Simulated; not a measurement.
## A self-consistent single point of BaFeO₃ (Pm-3m, 5 atoms in the cell) with the unnamed code

Level of theory: PBEsol, default PAW files made with PBE (plane waves; the unnamed code).

Input as run:

Unnamed-code input:
```yaml
# BaFeO3
crystal:
  lattice:
    - [4.020000, 0.000000, 0.000000]
    - [0.000000, 4.020000, 0.000000]
    - [0.000000, 0.000000, 4.020000]
  atoms:
    - { symbol: Fe, position_ang: [2.010000, 2.010000, 2.010000], spin: 4.0 }
    - { symbol: O, position_ang: [2.010000, 2.010000, 0.000000] }
    - { symbol: O, position_ang: [0.000000, 2.010000, 2.010000] }
    - { symbol: O, position_ang: [2.010000, 0.000000, 2.010000] }
    - { symbol: Ba, position_ang: [0.000000, 0.000000, 0.000000] }
basis:
  ecutwfc: 420.0
kpoints:
  mp_grid:
    grid: [8, 8, 8]
hamiltonian:
  xc: pbesol
  pseudopotentials:
    kind: paw
magnetization:
  spin_polarized: true
scf:
  occupations:
    method: methfessel_paxton
    width: 0.136
output:
  forces: true
  eigenvalues: true
  stress: true
```

Log, with long lists cut:

```
WARN dft: RAYON_NUM_THREADS=1 ignored (pool sized by the plan → 1); use --threads N
Pseudopotentials: kind: paw
Pseudopotential: Fe, paw, valence charge 16
Pseudopotential: O, paw, valence charge 6
Pseudopotential: Ba, paw, valence charge 10
Crystal: 5 atoms, lattice volume = 64.965 Å³
Basis set: ecut = 420 eV, 1309 PW (Γ), exchange–correlation on 54×54×54 points (8 copies of the dense FFT grid, shifted against one another)
Bands: 29, of which v1, the nominal top of the filled ones, is band 22 counted from 1 (21 counted from 0)
Symmetry: 48 space group operations
Space group: Pm-3m (ITA 221), of the structure as read, at distance tolerance 4.0e-5 Å
Magnetic group: BNS 221.92 (UNI 1594), of the structure as read, at distance tolerance 4.0e-5 Å
k-points: 35 of 512
PAW frozen core: Fe, regenerated for the run's functional, and the local potential with it
PAW frozen core: O, regenerated for the run's functional, and the local potential with it
PAW frozen core: Ba, regenerated for the run's functional, and the local potential with it
Initial density: superposition of atomic densities (chi_scale 0.1, normalization cell, long waves kept (reshape's long-wave potential 0.00 eV rms))
Starting moments: Σ|m| = 4 μB on 1 of 5 sites
Initial wavefunctions: pseudopotential atomic-orbital guess
Eigensolver: davidson
Functional: x = pbesol(κ = 0.804, μ = 0.12345679012345678), c = pbesol(β = 0.046)
SCF iter   1: F=—  HF=-11997.428101 eV  |F-HF|=—  |Δ(HF+E_count)|=         —  Δρ=4.40e-2 (↑4.30e-2 ↓4.40e-2)  dr2=4.01e0  dr2_m=1.92e-1  M=3.716 μB ∫|m|=3.804 μB  β_m=0.30  ethr=3.10e-3  ⟨swp⟩=9.3  Hψ=10753  notcnv=0
Mixer restart at iter 1: flushing history
all-band conjugate gradients solve this SCF's bands
preconditioner: auto → Kerker (q_TF=auto, 2.557 Å⁻¹)
spin=Collinear: Kerker preconditioning applied to the charge; magnetization (m = ρ↑ − ρ↓) channel mixes plain (no charge-response kernel on spin).
SCF iter   2: F=—  HF=-11996.761349 eV  |F-HF|=—  |Δ(HF+E_count)|=   6.67e-1  Δρ=2.72e-2 (↑2.72e-2 ↓2.44e-2)  dr2=1.82e0  dr2_m=8.64e-2  M=3.786 μB ∫|m|=3.868 μB  β_m=0.51  ethr=3.10e-3  ⟨swp⟩=2.7  Hψ=3703  notcnv=0  defer=137
   [... lines left out ...]
SCF iter  13: F=—  HF=-11996.169681 eV  |F-HF|=—  |Δ(HF+E_count)|=   2.45e-4  S|Δr|=    0.00e0  Δρ=1.06e-3 (↑3.37e-4 ↓1.06e-3)  dr2=7.67e-4  dr2_m=1.83e-4  M=3.817 μB ∫|m|=3.874 μB  β_m=0.35  ethr=3.54e-7  ⟨swp⟩=2.2  Hψ=3504  notcnv=0  defer=126
SCF iter  14: F=—  HF=-11996.169625 eV  |F-HF|=—  |Δ(HF+E_count)|=   5.55e-5  S|Δr|=    0.00e0  Δρ=1.56e-4 (↑1.56e-4 ↓1.51e-4)  dr2=2.15e-6  dr2_m=1.31e-5  M=3.816 μB ∫|m|=3.873 μB  β_m=0.50  ethr=3.54e-7  ⟨swp⟩=2.2  Hψ=3267  notcnv=0  defer=126
SCF iter  15: F=—  HF=-11996.169918 eV  |F-HF|=—  |Δ(HF+E_count)|=   2.93e-4  S|Δr|=    0.00e0  Δρ=1.20e-5 (↑1.20e-5 ↓1.15e-5)  dr2=3.37e-7  dr2_m=2.07e-8  M=3.817 μB ∫|m|=3.874 μB  β_m=0.67  ethr=4.88e-9  ⟨swp⟩=2.2  Hψ=3489  notcnv=0  defer=126
SCF iter  16: F=-11996.169918 eV  HF=-11996.169918 eV  |F-HF|=2.38e-8  |Δ(HF+E_count)|=   6.85e-9  S|Δr|=    0.00e0  Δρ=5.66e-6 (↑4.58e-6 ↓5.66e-6)  dr2=4.84e-8  dr2_m=6.34e-9  M=3.817 μB ∫|m|=3.874 μB  ethr=2.27e-10  ⟨swp⟩=10.9  Hψ=10889  notcnv=0
SCF 1 converged in 16 iterations: F = -11996.169918 eV  dr2 = 4.84e-8
Stability not checked (fill_not_monotonic)
SCF converged after 16 iterations
Magnetization: 3.8174 μB (23.9087 up, 20.0913 down)
Absolute magnetization: 3.8781 μB (∫|ρ↑−ρ↓|, with the PAW one-centre terms)
Spin contamination: 0.0710 ħ² per cell (⟨S²⟩ above its minimum at these occupations)
Per-site moments (μB) at R_I (Å): [(2.9577446402272796, 0.8291249999999999), (0.17887157302688805, 0.8291249999999999), (0.17887157302688786, 0.8291249999999999), (0.1788715730268879, 0.8291249999999999), (0.013619312075766566, 1.1725598199025924)]
Free energy (F): -11996.169918 eV
Harris-Foulkes:  -11996.169918 eV  (|F-HF|=2.38e-8)
Internal energy: -11996.168598 eV  (E = F + TS)
E sigma→0 (E₀):  -11996.169588 eV
Entropy (-TS):   -0.001320 eV (-0.264 meV/atom)
Fermi energy:    10.038119 eV
--- Per-component energies (eV) ---
  E_band       = -332.427822
  E_kinetic    = 1026.957059
  E_local      = -4218.078053  (includes V_loc(G=0)·N_el)
  E_nonlocal   = 423.299441
  E_hartree    = 1716.254049
  E_xc         = -500.170350
  E_vxc        = -564.375521  (∫ρ·V_xc dr)
  E_paw        = -6927.501880  (= ΣΔE_a)
  E_vpaw       = -432.746009  (= ΣTr[D̂ρ^β])
  E_aug_tail   = 0.007652  (compensation charges beyond the density's cutoff)
  E_ewald      = -3517.373015
  E_core_change = 0.436499  (= ΣΔE_core)
  E_smearing   = -0.001320  (= −TS)
  E_closure    = 0.000000  (closes the sum)
  Σ components = -11996.169918   (vs F -11996.169918, Δ=0.00e0)
--- Forces (eV/Å), atoms counted from 1 ---
  atom   1  Fe     0.00000000    -0.00000000    -0.00000000
   [... zero for the other atoms too ...]
  max |Σ_I F_I| component: 2.08e-28 eV/Å
--- Stress (GPa, compression-positive) ---
      -12.503002       0.000000       0.000000
        0.000000     -12.503002       0.000000
        0.000000       0.000000     -12.503002
  P = ⅓ Tr σ = -12.5030 GPa (-125.030 kbar)
  The stress holds the Pulay correction. Without it, at fixed plane waves, as pw.x and ABINIT print it: P = -13.1188 GPa
--- Band table (eV; the first three rows and the last of 70) ---
  k-point 0 ↑: bands = ["-79.8751", "-45.9754", "-45.9754", "-45.9754", "-14.9188", "-7.6408", "-6.6344", "-6.6344", "-0.1235", "-0.1235", "-0.1235", "6.3274", "6.3274", "6.3274", "6.4705", "6.4705", "6.4705", "7.5354", "7.5354", "8.3024", "8.3024", [...]
  k-point 1 ↑: bands = ["-79.8751", "-45.9755", "-45.9754", "-45.9754", "-14.9023", "-7.6421", "-6.6674", "-6.6300", "-0.0950", "-0.0950", "-0.0626", "5.7804", "6.2597", "6.2597", "6.4139", "6.4139", "6.4729", "7.5355", "7.8173", "8.1867", "8.3539", [...]
  k-point 2 ↑: bands = ["-79.8751", "-45.9758", "-45.9753", "-45.9753", "-14.8618", "-7.6639", "-6.7231", "-6.6192", "-0.0242", "-0.0242", "0.0817", "4.9659", "6.1206", "6.1206", "6.2565", "6.2565", "6.4787", "7.5360", "7.8111", "7.9300", "8.4514", [...]
  k-point 34 ↓: bands = ["-76.1814", "-42.3708", "-42.3708", "-42.3708", "-14.6420", "-6.4885", "-6.4885", "-6.4885", "-0.7491", "-0.7491", "-0.7491", "3.9290", "5.6496", "5.6496", "7.2959", "7.2959", "7.2959", "9.7658", "9.7658", "9.7658", [...]
```

The run converged in 16 iterations.

The starting cell comes from a database of published, mostly measured structures (it also holds non-ambient and calculated ones), without a prior relaxation at this level. With one magnetic atom in the cell only a parallel order is possible. With a pressure of about -13 GPa the cell is away from its equilibrium volume at this level. The unnamed code's pressure includes its estimate of the finite-basis (Pulay) stress. Without the estimate this run gives -13.12 GPa.
